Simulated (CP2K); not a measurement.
Worked example: self-consistent single point of WBr₆ (R-3, 7 atoms in the cell) in CP2K.

Method of the run: PBEsol, GPW, DZVP-MOLOPT-SR-GTH basis, GTH-PBE potentials (GTH_POTENTIALS) run with CP2K.

```
CELL_PARAMETERS angstrom
      7.06639     0.00000     0.00000
      4.02101     5.81080     0.00000
      4.02101     2.10737     5.41520
ATOMIC_POSITIONS crystal
  W  0.00000 0.00000 0.00000
  Br 0.22963 0.61674 0.91560
  Br 0.77037 0.38326 0.08440
  Br 0.91560 0.22963 0.61674
  Br 0.08440 0.77037 0.38326
  Br 0.61674 0.91560 0.22963
  Br 0.38326 0.08440 0.77037
```

Reference input (self-consistent single point, DFT LDA (Pade form), GPW, DZVP-MOLOPT-SR-GTH basis, GTH-PADE potentials (GTH_POTENTIALS)): CUTOFF = 500 Ry; REL_CUTOFF = 60 Ry; SMEAR/METHOD = FERMI_DIRAC; ELECTRONIC_TEMPERATURE = 116.05 K; KPOINTS/SCHEME = MONKHORST-PACK 3 3 3; XC_FUNCTIONAL = PADE; W/BASIS_SET = DZVP-MOLOPT-SR-GTH; W/POTENTIAL = GTH-PADE-q14; Br/BASIS_SET = DZVP-MOLOPT-SR-GTH; Br/POTENTIAL = GTH-PADE-q7; METHOD = GPW; EPS_DEFAULT = 1e-11. This run's input differs from it in these lines:

```diff
@@ -43,3 +43,6 @@
     &XC
-      &XC_FUNCTIONAL PADE
+      &XC_FUNCTIONAL
+        &PBE
+          PARAMETRIZATION PBESOL
+        &END PBE
       &END XC_FUNCTIONAL
@@ -79,3 +82,3 @@
       BASIS_SET DZVP-MOLOPT-SR-GTH
-      POTENTIAL GTH-PADE-q14
+      POTENTIAL GTH-PBE-q14
     &END KIND
@@ -83,3 +86,3 @@
       BASIS_SET DZVP-MOLOPT-SR-GTH
-      POTENTIAL GTH-PADE-q7
+      POTENTIAL GTH-PBE-q7
     &END KIND
```

Output (repeated stretches shortened):

```
 SCF WAVEFUNCTION OPTIMIZATION

  Step     Update method      Time    Convergence         Total energy    Change
     1 NoMix/Diag. 0.30E+00      -     1.82858719      -148.9222803896 -1.49E+02
     2 Broy./Diag. 0.30E+00      -     0.19124288      -149.9797801202 -1.06E+00
     3 Broy./Diag. 0.30E+00      -     0.15116997      -149.2011301936  7.79E-01
     4 Broy./Diag. 0.30E+00      -     0.09793470      -148.6344481756  5.67E-01
     5 Broy./Diag. 0.30E+00      -     0.08179956      -148.8189471982 -1.84E-01
     6 Broy./Diag. 0.30E+00      -     0.01159330      -148.5308665458  2.88E-01
   [... 6 lines left out ...]
    13 Broy./Diag. 0.30E+00      -     0.00003834      -148.5620582268 -4.30E-04
    14 Broy./Diag. 0.30E+00      -     0.00000301      -148.5623050414 -2.47E-04
    15 Broy./Diag. 0.30E+00      -     0.00000108      -148.5623291274 -2.41E-05
    16 Broy./Diag. 0.30E+00      -     0.00000013      -148.5623241943  4.93E-06
  *** SCF run converged in    16 steps ***

  Overlap energy of the core charge distribution:               0.00000003293708
  Self energy of the core charge distribution:               -268.26169902170727
  Core Hamiltonian energy:                                     58.81058918204531
  Hartree energy:                                              83.78147216974412
  Exchange-correlation energy:                                -22.89268655728926
  Electronic entropic energy:                                  -0.00000000000001
  Fermi energy:                                                 0.06295671361383

  Total energy:                                              -148.56232419427005
  Total energy (extrapolated to T->0):                       -148.56232419427005

                     Mulliken Population Analysis

   [... lines left out ...]

 STRESS| Analytical stress tensor [bar]
 STRESS|                        x                   y                   z
 STRESS|      x       -2.77099182597E+03  -3.79012078263E+02  -2.59138024176E+02
 STRESS|      y       -3.79012078263E+02  -2.24648388341E+03  -1.35820923048E+02
 STRESS|      z       -2.59138024176E+02  -1.35820923048E+02  -2.14073169428E+03
 STRESS| 1/3 Trace                                            -2.38606913456E+03
```

The run converged in 16 iterations. Against the reference run the pressure goes from -1.68 to -0.24 GPa, the largest force goes from 0.015 to 0.057 eV/Å and the gap on the mesh goes from 1.017 to 0.920 eV.

The starting cell comes from a database of computed structures (which also holds hypothetical and non-ambient phases and stackings), without a prior relaxation at this level. Spin-orbit coupling is off. Values carry the incompleteness of an atom-centred basis. The potentials were made for another functional than the one used.

Cost on one core of a shared machine: roughly 30 s.
